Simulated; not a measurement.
## Carrier doping in CaF2

Base system: CaF$_{2}$ in the fluorite structure (space group Fm-3m, No. 225).

```
CaF2
1.0
    0.00000     2.75553     2.75553
    2.75553     0.00000     2.75553
    2.75553     2.75553     0.00000
Ca F
1 2
Direct
  0.00000   0.00000   0.00000
  0.75000   0.75000   0.75000
  0.25000   0.25000   0.25000
```

Carriers are added at fixed cell with a uniform background; the Fermi–Dirac width is that of 300 K. All runs are without spin polarisation and keep the ideal fluorite sites, so the carriers stay spread over the crystal: spin-polarised holes and holes self-trapped on fluorine are not covered. The gap of a doped cell is the separation of its valence and conduction bands, although the Fermi level lies in one of them.

Levels (PAW): PBE (420 eV, no spin-orbit coupling); PBEsol (420 eV, scalar-relativistic without spin-orbit coupling).

The base cell above is that of PBE; each level relaxes its own structures.

```csv
case,"shift of the gap caused by the change, PBE","shift of the gap caused by the change, PBEsol"
electrons 1.0×10^21 cm⁻³,-0.08 eV,-0.09 eV
electrons 1.5×10^21 cm⁻³,-0.11 eV,-0.12 eV
electrons 7.0×10^21 cm⁻³,-0.38 eV,-0.35 eV
electrons 1.0×10^22 cm⁻³,-0.48 eV,-0.44 eV
holes 1.0×10^21 cm⁻³,+0.08 eV,+0.08 eV
holes 1.5×10^21 cm⁻³,+0.12 eV,+0.12 eV
holes 7.0×10^21 cm⁻³,+0.57 eV,+0.56 eV
holes 1.0×10^22 cm⁻³,+0.82 eV,+0.80 eV
```

The two levels differ by at most about 0.04 eV. They put the cases in the same order.

Carriers are added with a uniform compensating background; total energy and stress of such cells depend on the potential's zero and are not compared; many-body gap narrowing is missing at this level. Gaps are read on the SCF mesh and a high-symmetry path. No phonon test of stability was made.
